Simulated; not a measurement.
**Ca, pressure series**

The parent structure is Ca in the fcc (Cu type) structure (space group Fm-3m, No. 225; a = 5.527 Å).

Cell and atoms are relaxed at each pressure.

Level of theory: Kohn–Sham DFT with the PBE functional, run with PAW and 420 eV plane waves, scalar-relativistic without spin-orbit coupling.

Notes on the quantities. enthalpy: H = E + PV relative to the base's energy.

```csv
variant,shortest interatomic distance,enthalpy
base,3.908 Å,–
pressure −2 GPa,4.104 Å,-0.56 eV/atom
pressure −1 GPa,3.992 Å,-0.27 eV/atom
pressure 0.3 GPa,3.886 Å,+0.08 eV/atom
pressure 0.7 GPa,3.858 Å,+0.18 eV/atom
pressure 1.5 GPa,3.809 Å,+0.38 eV/atom
pressure 3 GPa,3.730 Å,+0.73 eV/atom
pressure 5 GPa,3.644 Å,+1.18 eV/atom
pressure 7.5 GPa,3.558 Å,+1.69 eV/atom
pressure 10 GPa,3.488 Å,+2.17 eV/atom
```

Load acts through the strain it causes; cell and atoms are relaxed under it. Whether these cells are dynamically stable was not tested. Competing high-pressure phases were not computed.
